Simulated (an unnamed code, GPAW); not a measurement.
An unnamed-code input for a self-consistent single point of In2Au3 (P-3m1, 5 atoms in the cell) (DFT, PBEsol, plane waves, PAW files made with PBE):

Unnamed-code input:
```yaml
# In2Au3
crystal:
  lattice:
    - [4.574008, 0.000000, 0.000000]
    - [-2.287004, 3.961207, 0.000000]
    - [0.000000, 0.000000, 5.688738]
  atoms:
    - { symbol: In, position: [0.666667, 0.333333, 0.321670] }
    - { symbol: In, position: [0.333333, 0.666667, 0.678330] }
    - { symbol: Au, position: [0.666667, 0.333333, 0.806540] }
    - { symbol: Au, position: [0.333333, 0.666667, 0.193460] }
    - { symbol: Au, position: [0.000000, 0.000000, 0.000000] }
basis:
  ecutwfc: 420.0
kpoints:
  mp_grid: { grid: [7, 7, 5] }
hamiltonian:
  xc: pbesol
  pseudopotentials: { paw: { folder: ./paw }, kind: paw }
scf:
  occupations: { method: gaussian, width: 0.136 }
output:
  forces: true
  eigenvalues: true
  stress: true
```

Q: Write the same calculation as an input for GPAW.

A: One input that does it (others would too):

```python
from ase import Atoms
from ase.units import GPa
from gpaw import GPAW, PW

atoms = Atoms(['In', 'In', 'Au', 'Au', 'Au'],
              cell=[[4.574008, 0.000000, 0.000000],
                    [-2.287004, 3.961207, 0.000000],
                    [0.000000, 0.000000, 5.688738]],
              positions=[[2.287006, 1.320401, 1.829896],
                         [-0.000002, 2.640806, 3.858842],
                         [2.287006, 1.320401, 4.588195],
                         [-0.000002, 2.640806, 1.100543],
                         [0.000000, 0.000000, 0.000000]],
              pbc=True)

calc = GPAW(mode=PW(600),
            xc='PBEsol',
            kpts=(7, 7, 5),
            occupations={'name': 'methfessel-paxton', 'width': 0.136, 'order': 0},
            nbands=-9,
            convergence={'density': 1e-05},
            symmetry={'symmorphic': False, 'tolerance': 0.0005},
            maxiter=100,
            txt='-')

atoms.calc = calc

energy = atoms.get_potential_energy()
print('Energy (eV):', round(energy, 6))
forces = atoms.get_forces()
print('Forces (eV/Ang):')
print(forces.round(5))
stress = atoms.get_stress()
print('Stress (GPa, Voigt):', (stress / GPa).round(4))
```

Basis settings and potentials, where a program has them, do not carry over. This input uses DFT PBEsol, plane waves, GPAW PAW datasets PBEsol (made by gpaw-setup).

The starting cell comes from a database of computed structures (which also holds hypothetical and non-ambient phases and stackings), without a prior relaxation at this level. Its lattice was rescaled by a random factor within 2.5 % of one.
